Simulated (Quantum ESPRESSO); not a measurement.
Output of a Quantum ESPRESSO run (abridged):

```
     Message from routine setup:
     using ibrav=0 with symmetry is DISCOURAGED, use correct ibrav instead
     G-vector sticks info
     --------------------
     sticks:   dense  smooth     PW     G-vecs:    dense   smooth      PW
     Sum        3771    3023    819               278845   199669   28125

     bravais-lattice index     =            0
     lattice parameter (alat)  =      19.6394  a.u.
     unit-cell volume          =    5837.3459 (a.u.)^3
     number of atoms/cell      =           28
     number of atomic types    =            3
     number of electrons       =       192.00
     number of Kohn-Sham states=          102
     kinetic-energy cutoff     =      40.0000  Ry
     charge density cutoff     =     200.0000  Ry
     scf convergence threshold =      1.0E-10
     mixing beta               =       0.4000
     number of iterations used =            8  plain     mixing
     Exchange-correlation= SLA  PZ   NOGX NOGC
                           (   1   1   0   0   0   0   0)

     crystal axes: (cart. coord. in units of alat)
               a(1) = (   0.945813  -0.324712   0.000000 )
               a(2) = (   0.945813   0.324712   0.000000 )
               a(3) = (   0.000000   0.000000   1.254583 )

     reciprocal axes: (cart. coord. in units 2 pi/alat)
               b(1) = (  0.528646 -1.539825  0.000000 )
               b(2) = (  0.528646  1.539825 -0.000000 )
               b(3) = ( -0.000000  0.000000  0.797077 )

     ./sr_lda_v1.uspp.F.UPF
     Pseudo is Ultrasoft + core correction, Zval = 10.0
     Using radial grid of  883 points,  6 beta functions with:
     Q(r) pseudized with  6 coefficients,  rinner =    1.400   1.400   1.400
                                                       1.400   1.400

     ./al_lda_v1.uspp.F.UPF
     Pseudo is Ultrasoft + core correction, Zval =  3.0
     Using radial grid of  893 points,  3 beta functions with:
   [... lines left out ...]
         4        Sr     tau(   4) = (   0.9458129   0.1134609   0.1893166  )
         5        Sr     tau(   5) = (   0.6109951  -0.1220203   0.1644633  )
         6        Sr     tau(   6) = (   1.2806307   0.1220203   1.0901199  )
   [... 17 lines left out ...]
        24        As     tau(  24) = (   1.2455788  -0.1323592   0.4768545  )
        25        As     tau(  25) = (   1.2455788  -0.1923530   1.1041461  )
        26        As     tau(  26) = (   0.6460470   0.1923530   0.1504371  )
        27        As     tau(  27) = (   0.6460470  -0.1323592   0.4768545  )
        28        As     tau(  28) = (   1.2455788   0.1323592   0.7777287  )

     number of k points=     3
                       cart. coord. in units 2pi/alat
        k(    1) = (   0.0000000   0.0000000   0.0000000), wk =   0.5000000
        k(    2) = (  -0.2643229  -0.7699127   0.0000000), wk =   1.0000000
        k(    3) = (  -0.5286458   0.0000000   0.0000000), wk =   0.5000000

     Dense  grid:   278845 G-vectors     FFT dimensions: (  90,  90, 120)

     Smooth grid:   199669 G-vectors     FFT dimensions: (  80,  80, 100)

     Initial potential from superposition of free atoms

     starting charge     191.6643, renormalised to     192.0000

     negative rho (up, down):  7.538E-01 0.000E+00
     Self-consistent Calculation

     iteration #  1     ecut=    40.00 Ry     beta= 0.40
     Davidson diagonalization with overlap
     ethr =  1.00E-02,  avg # of iterations =  2.0

     negative rho (up, down):  7.590E-01 0.000E+00

     total energy              =   -1348.42849581 Ry
     estimated scf accuracy    <       2.23341420 Ry

     iteration #  2     ecut=    40.00 Ry     beta= 0.40
     Davidson diagonalization with overlap
     ethr =  1.16E-03,  avg # of iterations =  2.0

     negative rho (up, down):  7.685E-01 0.000E+00

     total energy              =   -1348.82159304 Ry
     estimated scf accuracy    <       0.13851890 Ry

     iteration #  3     ecut=    40.00 Ry     beta= 0.40
     Davidson diagonalization with overlap
     ethr =  7.21E-05,  avg # of iterations = 11.7

     negative rho (up, down):  7.739E-01 0.000E+00

     total energy              =   -1348.85399889 Ry
     estimated scf accuracy    <       0.05120369 Ry

   [... 11 blocks of this kind left out ...]

     iteration # 15     ecut=    40.00 Ry     beta= 0.40
     Davidson diagonalization with overlap
     ethr =  8.57E-13,  avg # of iterations =  8.0

     negative rho (up, down):  7.794E-01 0.000E+00

     total energy              =   -1348.86264699 Ry
     estimated scf accuracy    <          4.6E-09 Ry

     iteration # 16     ecut=    40.00 Ry     beta= 0.40
     Davidson diagonalization with overlap
     ethr =  8.57E-13,  avg # of iterations =  3.3

     negative rho (up, down):  7.794E-01 0.000E+00
     End of self-consistent calculation

          k = 0.0000 0.0000 0.0000 ( 24961 PWs)   bands (ev):

   -29.5908 -29.5870 -29.5858 -29.5846 -29.5836 -29.5830 -29.5820 -29.5819
   -29.5001 -29.4991 -29.4947 -29.4937 -11.7268 -11.7229 -11.7122 -11.6836
   -11.6821 -11.6769 -11.6714 -11.6566 -11.6549 -11.6515 -11.6473 -11.6441
   -11.6437 -11.6402 -11.6377 -11.6323 -11.6124 -11.6104 -11.6040 -11.6022
   -11.5944 -11.5915 -11.5851 -11.5826 -11.5715 -11.5702 -11.5645 -11.5581
   -11.5556 -11.5532 -11.5285 -11.5211 -11.5091 -11.5077 -11.5060 -11.5047
    -5.0751  -4.9112  -4.1323  -4.1292  -4.0157  -3.9450  -3.8971  -3.7909
    -3.6935  -3.6588  -3.6206  -3.5875   0.8896   1.0009   1.0850   1.2193
     2.6315   2.7806   3.0640   3.0678   3.1325   3.2749   3.5800   3.6456
     3.7089   3.7524   3.7960   3.8342   3.8696   3.9484   3.9779   4.0263
     4.1069   4.2509   4.5755   4.6574   4.6901   4.7495   4.8557   4.9181
     5.1520   5.1665   5.2017   5.2507   5.3129   5.3758   5.3812   5.4457
     6.3598   6.5742   6.9074   7.0408   7.0641   7.0964

          k =-0.2643-0.7699 0.0000 ( 24962 PWs)   bands (ev):

   -29.5877 -29.5877 -29.5850 -29.5850 -29.5847 -29.5847 -29.5820 -29.5820
   -29.4974 -29.4974 -29.4965 -29.4965 -11.7391 -11.7391 -11.7103 -11.7103
   -11.6854 -11.6854 -11.6757 -11.6757 -11.6616 -11.6616 -11.6412 -11.6412
   -11.6359 -11.6359 -11.6309 -11.6309 -11.6183 -11.6183 -11.6065 -11.6065
   -11.5968 -11.5968 -11.5744 -11.5744 -11.5670 -11.5670 -11.5649 -11.5649
   -11.5444 -11.5444 -11.5197 -11.5197 -11.5064 -11.5064 -11.5048 -11.5048
    -4.8681  -4.8681  -4.1110  -4.1110  -3.9262  -3.9262  -3.7674  -3.7674
    -3.6403  -3.6403  -3.5797  -3.5797   0.8489   0.8489   1.0578   1.0578
     2.5368   2.5368   2.5833   2.5833   2.7953   2.7953   3.5289   3.5289
     3.6199   3.6199   3.7360   3.7360   3.8195   3.8195   4.1882   4.1882
     4.2854   4.2854   4.3935   4.3935   4.5763   4.5763   4.6786   4.6786
     4.7781   4.7781   5.0160   5.0160   5.0953   5.0953   5.1225   5.1225
     7.1875   7.1875   7.2518   7.2518   7.6945   7.6945

          k =-0.5286 0.0000 0.0000 ( 24910 PWs)   bands (ev):

   [... lines left out ...]
     highest occupied, lowest unoccupied level (ev):     5.4457    6.3598
!    total energy              =   -1348.86264699 Ry
   [... lines left out ...]

     negative rho (up, down):  7.794E-01 0.000E+00

     Forces acting on atoms (cartesian axes, Ry/au):

     atom    1 type  1   force =     0.00000000    0.00184227    0.00220885
     atom    2 type  1   force =     0.00000000   -0.00184227   -0.00220885
     atom    3 type  1   force =     0.00000000   -0.00184227    0.00220885
     atom    4 type  1   force =     0.00000000    0.00184227   -0.00220885
     atom    5 type  1   force =    -0.00301552   -0.00023820   -0.00073150
     atom    6 type  1   force =     0.00301552    0.00023820    0.00073150
   [... 17 lines left out ...]
     atom   24 type  3   force =    -0.00617711    0.00092844    0.00507326
     atom   25 type  3   force =    -0.00617711   -0.00092844    0.00507326
     atom   26 type  3   force =     0.00617711    0.00092844   -0.00507326
     atom   27 type  3   force =     0.00617711    0.00092844    0.00507326
     atom   28 type  3   force =    -0.00617711   -0.00092844   -0.00507326

     Total force =     0.030295     Total SCF correction =     0.000006

     negative rho (up, down):  7.794E-01 0.000E+00
          total   stress  (Ry/bohr**3)                   (kbar)     P=      -50.87
  -0.00035577   0.00000000   0.00000000          -52.34        0.00        0.00
   0.00000000  -0.00034088   0.00000000            0.00      -50.15        0.00
   0.00000000   0.00000000  -0.00034070            0.00        0.00      -50.12

   JOB DONE.
```

Task: Write an input that gives this output.

Result: Other spellings and defaults could give the same log, and not every line can be read from it. The input that was run (DFT, LDA (PZ), plane waves, GBRV 1.5 ultrasoft (LDA) pseudopotentials):

```fortran
&CONTROL
   calculation = 'scf',
   prefix = 'sr3alas3',
   outdir = './tmp/',
   pseudo_dir = './',
   tprnfor = .true.,
   tstress = .true.,
/
&SYSTEM
   ibrav = 0,
   nat = 28,
   ntyp = 3,
   ecutwfc = 40,
   ecutrho = 200,
   occupations = 'fixed',
   nbnd = 102,
/
&ELECTRONS
   conv_thr = 1.0d-10,
   mixing_beta = 0.4,
/
ATOMIC_SPECIES
Sr    87.6200  sr_lda_v1.uspp.F.UPF
Al    26.9815  al_lda_v1.uspp.F.UPF
As    74.9216  as_lda_v1.uspp.F.UPF
CELL_PARAMETERS {angstrom}
   9.8295530000    -3.3746370000     0.0000000000
   9.8295530000     3.3746370000     0.0000000000
   0.0000000000     0.0000000000    13.0385110000
ATOMIC_POSITIONS {crystal}
Sr    0.8252900000    0.1747100000    0.3491000000
Sr    0.1747100000    0.8252900000    0.6509000000
Sr    0.6747100000    0.3252900000    0.8491000000
Sr    0.3252900000    0.6747100000    0.1509000000
Sr    0.5108900000    0.1351100000    0.1310900000
Sr    0.4891100000    0.8648900000    0.8689100000
Sr    0.9891100000    0.3648900000    0.6310900000
Sr    0.0108900000    0.6351100000    0.3689100000
Sr    0.1351100000    0.5108900000    0.8689100000
Sr    0.8648900000    0.4891100000    0.1310900000
Sr    0.3648900000    0.9891100000    0.3689100000
Sr    0.6351100000    0.0108900000    0.6310900000
Al    0.9152200000    0.9152200000    0.0000000000
Al    0.0847800000    0.0847800000    0.0000000000
Al    0.5847800000    0.5847800000    0.5000000000
Al    0.4152200000    0.4152200000    0.5000000000
As    0.7914800000    0.2085200000    0.1020400000
As    0.2085200000    0.7914800000    0.8979600000
As    0.7085200000    0.2914800000    0.6020400000
As    0.2914800000    0.7085200000    0.3979600000
As    0.3622800000    0.9546600000    0.1199100000
As    0.6377200000    0.0453400000    0.8800900000
As    0.1377200000    0.5453400000    0.6199100000
As    0.8622800000    0.4546600000    0.3800900000
As    0.9546600000    0.3622800000    0.8800900000
As    0.0453400000    0.6377200000    0.1199100000
As    0.5453400000    0.1377200000    0.3800900000
As    0.4546600000    0.8622800000    0.6199100000
K_POINTS {automatic}
2 2 1  0 0 0
```

The starting cell comes from a database of computed structures (which also holds hypothetical and non-ambient phases and stackings), without a prior relaxation at this level. Its lattice was rescaled by a random factor within 2.5 % of one. With a pressure of about -5 GPa the cell is away from its equilibrium volume at this level.
